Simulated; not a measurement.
# (Cu,Zn): CuZn₇

A hypothetical 32-atom cell of (Cu,Zn) started in the face-centred cubic structure (real alloys this rich in zinc are hexagonal), site fractions Cu 0.125, Zn 0.875, short-range order 0.00 among the nearest mixed sites of the first mixed sublattice (0 is random, a negative value favours unlike neighbours), space group Pm at the end.

Calculation: PBE (plane waves to 420 eV, PAW). Scalar-relativistic, without spin–orbit coupling. Its k-point mesh 5×5×5, Fermi–Dirac width 0.05 eV.

* **volume per atom**: 14.51 Å³
* **Zn–Zn bonds (within 1.22 times the sum of covalent radii)**: 2.752 Å on average, from 2.623 to 2.957 (147)
* **Cu–Zn bonds (within 1.22 times the sum of covalent radii)**: 2.692 Å on average, from 2.611 to 2.777 (42)
* **Cu–Cu bonds (within 1.22 times the sum of covalent radii)**: 2.769 Å on average, from 2.761 to 2.786 (3)

```
CELL_PARAMETERS angstrom
     -0.18634     0.00000     7.74296
      7.71602     0.00000    -0.18626
      0.00000     7.77630     0.00000
ATOMIC_POSITIONS crystal
  Zn 0.99118 0.51472 0.00000
  Cu 0.99976 0.75052 0.25116
  Zn 0.24660 0.75456 0.00000
  Zn 0.99967 0.98683 0.00000
  Zn 0.99958 0.25044 0.24856
  Zn 0.99678 0.50597 0.50000
  Cu 0.99976 0.75052 0.74884
  Zn 0.25164 0.24698 0.00000
  Zn 0.24504 0.50411 0.24938
  Zn 0.24646 0.75213 0.50000
  Zn 0.50012 0.50070 0.00000
  Zn 0.50119 0.75287 0.24156
  Cu 0.74782 0.74942 0.00000
  Zn 0.00290 0.99467 0.50000
  Zn 0.99958 0.25044 0.75144
  Zn 0.25094 0.99732 0.24748
  Zn 0.25063 0.25014 0.50000
  Zn 0.24504 0.50411 0.75062
  Cu 0.50133 0.00060 0.00000
  Zn 0.50286 0.24596 0.24724
  Zn 0.49913 0.50057 0.50000
  Zn 0.50119 0.75287 0.75844
  Zn 0.74990 0.24659 0.00000
  Zn 0.75015 0.50723 0.24711
  Zn 0.75428 0.74933 0.50000
  Zn 0.25094 0.99732 0.75252
  Zn 0.50338 0.99804 0.50000
  Zn 0.50286 0.24596 0.75276
  Zn 0.75384 0.99174 0.24203
  Zn 0.75151 0.24838 0.50000
  Zn 0.75015 0.50723 0.75289
  Zn 0.75384 0.99174 0.75797
```
